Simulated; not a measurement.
OH on the (0001) surface of corundum (every outer O closed by H; a constructed slab, bottom: 3 O), one in a cell of 20 Å², started at the site 'top H'

Host crystal: corundum, with a band gap (PBE, scalar-relativistic without spin-orbit coupling).

Method: r2SCAN, at the PBE geometry and the start's symmetry (plane waves to 500 eV, PAW).

Set-up: 26 atoms, 8.3 Å thick at the start with caps and adatoms under the adsorbate (thin: gaps and levels are the slab's own); mesh 5x5x1; 0.01 eV smearing; dipole correction on; single point; no symmetry held, on the structure that PBE left; spin-polarised, ending with about 1.0 μB a cell; orders that need a larger cell were not tried, no spin-orbit, no U, no dispersion correction. The program's check for a lower electronic state was not made. At the end no host atom lies within bonding distance. In PBE this state lies 0.09 eV over the lowest of the starts that converged ('top H #2', where the adsorbate took H from the surface and left as H2O).

The energy of the end state, in which the adsorbate took H from the surface and left as H2O, against H2O(g) − ½ H2(g) at the same level is 2.28 eV and the gap of the slab on its k-mesh comes out as 1.20 eV. The highest filled level below the top vacuum level is 7.40 eV. The change of the step from the bottom to the top vacuum level, against the clean slab is 1.63 eV and the height of the binding atom over the mean of the host atoms within 0.3 Å of the top one is 1.503 Å. The magnetic moment of the cell comes out as 1.00 μB and the caution is the clean host was not checked against rearrangement in a larger or rattled cell. The note is in the relaxation the adsorbate left its starting site by 1.1 Å and the cost comes out as around 7 core-minutes (rough).

A negative adsorption energy means that the adsorbate is more stable on the surface than in its reference.
